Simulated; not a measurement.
## Pressure series in HfO2

Consider HfO₂ (space group P4_2/nmc, No. 137; a = 3.568 Å, c = 5.167 Å).

Cell and atoms are relaxed at each pressure.

Levels (PAW, earlier PAW set): PBEsol (420 eV, no spin-orbit coupling); r2SCAN (500 eV, no spin-orbit coupling); HSE06 (420 eV, without spin-orbit coupling); PBEsol+SOC (600 eV, with spin-orbit coupling).

Band gaps by level, all at the geometries relaxed with PBEsol:

```csv
case,PBEsol,r2SCAN,HSE06,PBEsol+SOC
base,4.57 eV,5.22 eV,6.34 eV,–
pressure −2 GPa,4.58 eV,5.24 eV,6.35 eV,4.58 eV
pressure −1 GPa,4.58 eV,5.24 eV,6.35 eV,–
pressure 3 GPa,4.53 eV,5.19 eV,6.31 eV,–
pressure 15 GPa,4.42 eV,5.09 eV,6.22 eV,4.42 eV
pressure 30 GPa,4.30 eV,4.97 eV,6.10 eV,4.30 eV
pressure 50 GPa,4.00 eV,4.69 eV,5.83 eV,4.00 eV
```

Single points use the geometry relaxed with PBEsol. The hybrid gap comes from the SCF mesh plus the semilocal run's edge points and a few special points and is an upper bound. The spin-orbit shifts are approximate. Where it was run, spin-orbit coupling leaves the PBEsol gap unchanged to 0.01 eV. Load acts through the strain it causes; cell and atoms are relaxed under it. By 50 GPa the tetragonal cell has relaxed almost to cubic fluorite, so the last row is close to the gap of that structure. Whether these cells are dynamically stable was not tested. Competing high-pressure phases were not computed. This is not the structure that HfO2 has at room temperature and ambient pressure.
